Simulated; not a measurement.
# (Si,Ge)C: C8Ge7Si

A 16-atom cell of (Si,Ge)C started in the wurtzite structure, site fractions Si 0.125, Ge 0.875, short-range order -0.14 in the first shell of the mixed sites (0 is random, a negative value favours unlike neighbours), space group Cm at the end.

Levels used, each named beside its values: PBE (plane waves to 420 eV, PAW); PBE with spin-orbit coupling (plane waves to 420 eV, PAW); HSE06 (plane waves to 420 eV, PAW). Geometries and values that name no level are of the first. Values not marked SOC have no spin–orbit coupling; PBE gaps are too small against experiment. Its k-point mesh 5×5×4, Fermi–Dirac width 0.01 eV. HSE06 ran on meshes of its own (3×3×3); its edges and gaps are taken over the mesh and over extra points off it, mostly where PBE has its edges.

* **volume per atom**: 11.99 Å³
* **C–Ge bonds**: 1.991 Å on average, from 1.975 to 2.011 (28)
* **C–Si bonds**: 1.920 Å on average, from 1.916 to 1.927 (4)
* **PBE gap over the mesh and listed points off it**: 2.29 eV
* **HSE06 gap (3×3×3 mesh)**: 3.15 eV
* **PBE+SOC gap over the mesh and listed points off it**: 2.28 eV

```yaml
crystal:
  lattice:
    - [-3.22840, -0.00064, -5.31145]
    - [3.22841, -0.00079, -5.31145]
    - [3.22854, -5.59196, -0.00078]
  atoms:
    - { symbol: Ge, position: [0.91602, 0.58081, 0.33315] }
    - { symbol: Ge, position: [0.41395, 0.08288, 0.33315] }
    - { symbol: Ge, position: [0.91568, 0.58153, 0.83415] }
    - { symbol: Si, position: [0.41561, 0.08256, 0.83306] }
    - { symbol: Ge, position: [0.82969, 0.16449, 0.16520] }
    - { symbol: Ge, position: [0.33289, 0.66748, 0.16541] }
    - { symbol: Ge, position: [0.83278, 0.16510, 0.66798] }
    - { symbol: Ge, position: [0.33309, 0.66480, 0.66798] }
    - { symbol: C, position: [0.72789, 0.39296, 0.33353] }
    - { symbol: C, position: [0.22650, 0.89435, 0.33353] }
    - { symbol: C, position: [0.72851, 0.39498, 0.83352] }
    - { symbol: C, position: [0.23398, 0.90138, 0.83259] }
    - { symbol: C, position: [0.14527, 0.47934, 0.16595] }
    - { symbol: C, position: [0.63663, 0.98003, 0.15663] }
    - { symbol: C, position: [0.15288, 0.46653, 0.67209] }
    - { symbol: C, position: [0.63862, 0.98080, 0.67209] }
```
